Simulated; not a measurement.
Consider the energy of the reaction as written. Reaction: 4 cell B + 2 S (Fddd) → cell A + 2 Si (diamond). A negative value means that the right-hand side lies lower.

Cell A: a periodic stack of composition Ni16Si94S2, 3.14 g/cm³, strained in plane, with a, b and their angle held at those of Si (diamond, Fd-3m); spin state with PBE: no moments, k-point mesh 3×3×1.
```xyz
112
Lattice="7.6671 0.0000 -0.0034 -3.8335 6.6399 0.0034 1.8999 -1.0969 37.8945" Properties=species:S:1:pos:R:3 pbc="T T T"
Si     3.8336     0.0000    37.1927
Ni     0.0308     0.0082     0.0863
Si     0.0018     2.2122     0.7187
Si     3.8445    -0.0063     2.3673
Ni    -0.0417     2.2374     3.1196
Si     1.8894     1.1224     3.8117
Si     0.0232     2.1999     5.4383
Ni     1.9544     1.0849     6.1305
Si     3.8571    -0.0136     6.8551
Si     1.9108     1.1101     8.5313
Ni     3.8271     0.0037     9.1202
Si    -0.0210     2.2254     9.9519
S     -0.0140     2.2214    12.4035
Si     1.9869     1.0662    13.0718
Si     1.8999     1.1164    15.4020
Si     3.8242     0.0054    16.1477
Si     3.8254     0.0047    18.5013
Si    -0.0094     2.2187    19.2880
Si    -0.0102     2.2192    21.6315
Si     1.9069     1.1123    22.4009
Si     1.9057     1.1131    24.7436
Si     3.8228     0.0062    25.5131
Si     3.8220     0.0067    27.8566
Si    -0.0128     2.2207    28.6433
Si    -0.0116     2.2200    30.9968
Si     1.9127     1.1090    31.7426
Si     1.8257     1.1592    34.0728
S      3.8266     0.0040    34.7411
Si     1.9002     3.3190    37.2355
Ni    -1.9144     3.3186     0.1299
Si    -1.9068     5.5284     0.7269
Si     1.9033     3.3000     2.3626
Ni    -1.9171     5.5553     3.1240
Si     0.0052     4.4453     3.8092
Si    -1.9261     5.5169     5.4441
Ni    -0.0037     4.4069     6.1294
Si     1.9021     3.3007     6.8874
Si    -0.0141     4.4338     8.5265
Ni     1.8818     3.3141     9.1637
Si    -1.9212     5.5463     9.9124
Si    -1.9522     5.5272    12.2214
Si    -0.0097     4.5316    13.0719
Si    -0.0102     4.4242    15.4026
Si     1.9111     3.3282    16.1728
Si     1.9064     3.3255    18.5146
Si    -1.9249     5.5395    19.2854
Si    -1.9263     5.5396    21.6299
Si    -0.0099     4.4327    22.4028
Si    -0.0110     4.4326    24.7452
Si     1.9053     3.3257    25.5180
Si     1.9040     3.3258    27.8625
Si    -1.9274     5.5398    28.6333
Si    -1.9320     5.5371    30.9751
Si    -0.0108     4.4411    31.7453
Si    -0.0112     4.3336    34.0760
Si     1.9313     3.3381    34.9265
Si     7.6597     0.0148    37.2322
Ni     3.8350    -0.0009     0.0934
Si     3.8427     2.2071     0.7235
Si     7.6777     0.0216     2.3593
Ni     3.8143     2.2026     3.1206
Si     5.7368     1.0928     3.8059
Si     3.8430     2.2295     5.4408
Ni     5.7655     1.1197     6.1260
Si     7.6764     0.0224     6.8840
Si     5.7370     1.1153     8.5232
Ni     7.6547     0.0332     9.1604
Si     3.8200     2.2106     9.9090
Si     3.8210     2.2470    12.2180
Si     5.6545     1.0626    13.0686
Si     5.7473     1.1167    15.3993
Si     7.6571     0.0008    16.1695
Si     7.6571     0.0062    18.5112
Si     3.8240     2.2173    19.2821
Si     3.8233     2.2183    21.6265
Si     5.7401     1.1122    22.3994
Si     5.7396     1.1132    24.7418
Si     7.6564     0.0071    25.5146
Si     7.6556     0.0081    27.8591
Si     3.8226     2.2192    28.6300
Si     3.8226     2.2246    30.9717
Si     5.7324     1.1087    31.7419
Si     5.8252     1.1628    34.0726
Si     7.6586    -0.0216    34.9232
Si     5.7447     3.3232    37.2349
Ni     1.9250     3.2891     0.0863
Si     1.9339     5.5234     0.6781
Si     5.7226     3.3359     2.3915
Ni     1.9496     5.5143     3.0742
Si     3.8460     4.4194     3.8299
Si     1.9002     5.5428     5.4201
Ni     3.7966     4.4479     6.1759
Si     5.7353     3.3286     6.8793
Si     3.8123     4.4388     8.5719
Ni     5.7447     3.3232     9.1532
Si     1.9014     5.5421     9.9097
Si     1.9360     5.5221    12.2193
Si     3.8271     4.4303    13.0489
Si     3.8227     4.4328    15.3883
Si     5.7361     3.3282    16.1708
Si     5.7411     3.3253    18.5129
Si     1.9074     5.5386    19.2863
Si     1.9066     5.5391    21.6297
Si     3.8240     4.4321    22.3999
Si     3.8221     4.4332    24.7446
Si     5.7395     3.3262    25.5149
Si     5.7387     3.3266    27.8583
Si     1.9051     5.5400    28.6317
Si     1.9101     5.5371    30.9737
Si     3.8234     4.4324    31.7563
Si     3.8191     4.4350    34.0957
Si     5.7101     3.3431    34.9253
```

Cell B: a periodic stack of composition Ni4Si24, 3.12 g/cm³, strained in plane, with a, b and their angle held at those of Si (diamond, Fd-3m); spin state with PBE: no moments, k-point mesh 9×9×1.
```xyz
28
Lattice="3.8335 0.0000 0.0001 -1.9168 3.3199 -0.0001 1.9181 -1.1074 38.0110" Properties=species:S:1:pos:R:3 pbc="T T T"
Si     3.8345    -0.0006    37.3044
Ni    -0.0003     0.0002     0.1022
Si    -0.0003     2.2135     0.7071
Si     3.8335     0.0000     2.3475
Ni     0.0001     2.2133     3.1105
Si     1.9168     1.1066     3.8467
Si     0.0002     2.2132     5.4315
Ni     1.9170     1.1065     6.1676
Si     3.8339    -0.0002     6.9309
Si     1.9174     1.1063     8.5711
Ni     3.8342    -0.0004     9.1761
Si     0.0007     2.2129     9.9848
Si     0.0015     2.2124    12.3138
Si     1.9182     1.1058    13.0803
Si     1.9181     1.1059    15.4311
Si     3.8348    -0.0007    16.2112
Si     3.8346    -0.0006    18.5598
Si     0.0011     2.2127    19.3408
Si     0.0009     2.2128    21.6889
Si     1.9177     1.1061    22.4706
Si     1.9175     1.1062    24.8186
Si     3.8343    -0.0004    25.6003
Si     3.8341    -0.0003    27.9483
Si     0.0006     2.2130    28.7293
Si     0.0004     2.2131    31.0779
Si     1.9171     1.1065    31.8580
Si     1.9170     1.1065    34.2089
Si     3.8337    -0.0001    34.9753
```

Reference: Si (diamond, Fd-3m), 2 atoms in the cell, the relaxed perfect crystal repeated, atoms not moved again, k-point mesh 9×9×9 on the run's own vectors.

Reference: S (Fddd), 32 atoms in the cell, k-point mesh 4×4×4 on the run's own vectors. Conventional cell: a = 10.3211 Å, b = 12.6924 Å, c = 24.3750 Å, α = β = γ = 90.00°.

Plane-wave PAW calculations with the program, its default PAW set, cutoff 420 eV. The structures are at rest with PBE+D3(BJ), within the held lattices; other levels are single points on them. Neutral cells; Fermi-Dirac smearing of at most 0.05 eV in the solids, energies taken to zero width. The lattices are those relaxed with PBE+D3(BJ) or held as stated, so at other levels the solids can be strained, which adds to the spread. Larger cells are relaxed from a start prepared with the learned potential CHGNet, on a coarser mesh till forces fall under 0.03 eV/Å, which some starts already meet. A dispersion term (D3(BJ), or D4 for r2SCAN) was computed beside these levels and is taken off wherever the name lacks it. Space groups of crystals are read within 0.01 Å. No zero-point or thermal terms. The structures are the rest points that the relaxations reached, not proven lowest. The d electrons get no Hubbard U. Values are for these cell sizes. The cells' k-point meshes differ in density (cell A's is coarser than cell B's), so mesh errors don't cancel and the value may be unsettled already in its first decimal; the shift from the dispersion term doesn't depend on the mesh. Cell B has symmetry R-3m within 0.02 Å and got no random move, so less symmetric positions, which may lie lower, weren't tried.

Problem. What is the computed value (PBE)?

Solution. 1.43 eV, for 4 cell B + 2 S (Fddd) → cell A + 2 Si (diamond).

Problem. How does the value move with the functional?

Solution. 
| Level | value (eV) | less PBE |
|---|---|---|
| PBE+D3(BJ) | 1.17 | -0.26 |

The levels shown span 0.26 eV, from PBE+D3(BJ) (1.17) to PBE (1.43).
